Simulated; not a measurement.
Defect migration in ZrIr3 (Pm-3m): Zr vacancy, neutral cell. The step: one Ir neighbour of the other sublattice jumps into the vacancy and becomes an antisite; the atom moves 2.67 Å along (0.47, 0.47, 0.00) of the unit cell; from a vacant Zr site with 12 nearest neighbours to a vacant Ir site with 12 nearest neighbours, Ir on the Zr site 2.81 Å away; the moving atom starts with neighbours 4 Ir at 2.71, 4 Ir at 2.87; 2 Zr at 2.81, Zr at 2.91 Å and ends with 4 Ir at 2.72, 2 Ir at 2.73, 4 Ir at 2.76, Ir at 2.78 Å. DFT values are from the program (plane-wave PAW, 420 eV unless said) in a cell of 32 host sites, spin-restricted, static, with no finite-size correction. Forms of the defect that were not tried may lie lower. The order of the sites in energy changes with the mesh. For the PBE band: the program found a first-order saddle point.

| Level | Forward barrier (eV) | Cost of the band or of the saddle's single point |
|---|---|---|
| CHGNet universal potential (has no charge state), its own band | 0.87 | - |
| PBE, a 2×2×2 k-point mesh shifted by half a step, band relaxed | 2.08 | roughly 100 core-minutes |
| PBE, a 4×4×4 k-point mesh shifted by half a step, same geometries | 2.21 | roughly 11 core-minutes |
| r2SCAN at 500 eV, a 2×2×2 k-point mesh shifted by half a step, same geometries | 2.09 | roughly 4 core-minutes |

The program is a quantum-chemistry and plane-wave code.
